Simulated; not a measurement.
# Element substitutions in HfSi2

The reference is HfSi₂ (space group Cmcm, No. 63).

```
CELL_PARAMETERS angstrom
      1.82513    -7.17483     0.00000
      1.82513     7.17483     0.00000
      0.00000     0.00000     3.63523
ATOMIC_POSITIONS crystal
  Si 0.94476 0.05524 0.75000
  Si 0.05524 0.94476 0.25000
  Si 0.24986 0.75014 0.75000
  Si 0.75014 0.24986 0.25000
  Hf 0.60474 0.39526 0.75000
  Hf 0.39526 0.60474 0.25000
```

Each row replaces one element on all its sites; cell and atoms are relaxed.

The values are results of PBEsol, no spin-orbit coupling, not measurements.

For the base:

* **Shortest interatomic distance**: 2.412 Å

**Question.** The aim is a shortest interatomic distance between 1.556 Å and 1.740 Å. Which of these changes reaches it?
A) Si → Pd
B) Hf → Zr
C) Si → C

**Answer.** C, Si → C. It gives 1.647 Å; Hf → Zr gives 2.412 Å; Si → Pd gives 2.713 Å. Changes not listed may reach it too

No phonon test of stability was made. As relaxed here, HfC2 and HfPd2 are hypothetical phases, not in the database extracts checked. The final runs are not spin-polarised. HfPd2 changed shape or symmetry markedly on relaxing and may have left the parent's structure type.
